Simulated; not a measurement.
# Au on the 1x1 (110) surface of zinc-blende InP (cut with top plane In + P), one in a 2x1 cell, started at the site 'hollow In-In-P-P'

Host crystal: zinc-blende InP, with a band gap (PBE, scalar-relativistic without spin-orbit coupling).

The numbers are results of PBE (plane waves to 420 eV, PAW), not measurements.

Slab: 21 atoms, 8.9 Å thick at the start under the adsorbate (thin: gaps and levels are the slab's own); k 3x4x1, smearing 0.01 eV, dipole-corrected; 8 atoms held, the rest relaxed; start symmetry kept, larger cells not searched; spin-polarised, ending with about 0.5 μB a cell (the cell has an odd number of electrons, and this fractional moment hangs on the coarse k-mesh, so it is no converged value); orders that need a larger cell were not tried, no spin-orbit, no U, no dispersion correction. At the end it is bonded to 3 In + P. In PBE it is, or lies within 0.03 eV of, the lowest of the starts that converged.

```
Quantity                                                                                                                  Value
--------------------------------------------------------------------------------------  ---------------------------------------
adsorption energy against an atom of fcc Au                                                                             0.76 eV
change of the step from the bottom to the top vacuum level, against the clean slab                                     0.032 eV
energy released by relaxation                                                                                           0.51 eV
height of the binding atom over the mean of the host atoms within 0.3 Å of the top one                                  0.386 Å
magnetic moment of the cell on this k-mesh                                                                              0.50 μB
nearest host atoms of the binding atom                                                  P at 2.46 Å, In at 2.95 Å, In at 2.95 Å
largest move of a host atom                                                                                              0.28 Å
cost                                                                                               very roughly 20 core-minutes
```

A negative adsorption energy means that the adsorbate is more stable on the surface than in its reference.
